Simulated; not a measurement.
Start of a relaxation of (V,Nb)N alloy cell NbVN2 (rock salt start), prepared with a machine-learned potential:

```xyz
16
Lattice="0.0000 4.2980 4.2980 4.2980 0.0000 4.2980 4.2980 4.2980 0.0000" Properties=species:S:1:pos:R:3 pbc="T T T"
V      0.0000     0.0000     0.0000
Nb     2.1490     2.1490     0.0000
Nb     2.1490     0.0000     2.1490
Nb     4.2980     2.1490     2.1490
V      0.0000     2.1490     2.1490
V      2.1490     4.2980     2.1490
V      2.1490     2.1490     4.2980
Nb     4.2980     4.2980     4.2980
N      2.0793     2.2187     2.2187
N      4.2283     4.3677     2.0793
N      4.2283     2.0793     4.3677
N      6.5167     4.3677     4.3677
N      2.0793     4.2283     4.2283
N      4.3677     6.5167     4.2283
N      4.3677     4.2283     6.5167
N      6.5167     6.3773     6.3773
```

Calculation: PBE (plane waves to 420 eV, PAW). Scalar-relativistic, without spin–orbit coupling; the runs are not spin-polarised. Its k-point mesh 5×5×5, Fermi–Dirac width 0.05 eV.

Held fixed: nothing of the cell; free forces relaxed under 0.03 eV/Å.

Problem. What does it relax into, and how much energy is released?

Solution. The energy falls by 0.107 eV, and the end has space group Fd-3m, which the start had and the run cannot lower.

```xyz
16
Lattice="0.0000 4.2791 4.2791 4.2791 0.0000 4.2791 4.2791 4.2791 0.0000" Properties=species:S:1:pos:R:3 pbc="T T T"
V      0.0000     0.0000     0.0000
Nb     2.1395     2.1395     0.0000
Nb     2.1395     0.0000     2.1395
Nb     4.2791     2.1395     2.1395
V      0.0000     2.1395     2.1395
V      2.1395     4.2791     2.1395
V      2.1395     2.1395     4.2791
Nb     4.2791     4.2791     4.2791
N      2.0892     2.1899     2.1899
N      4.2287     4.3295     2.0892
N      4.2287     2.0892     4.3295
N      6.4690     4.3295     4.3295
N      2.0892     4.2287     4.2287
N      4.3295     6.4690     4.2287
N      4.3295     4.2287     6.4690
N      6.4690     6.3682     6.3682
```
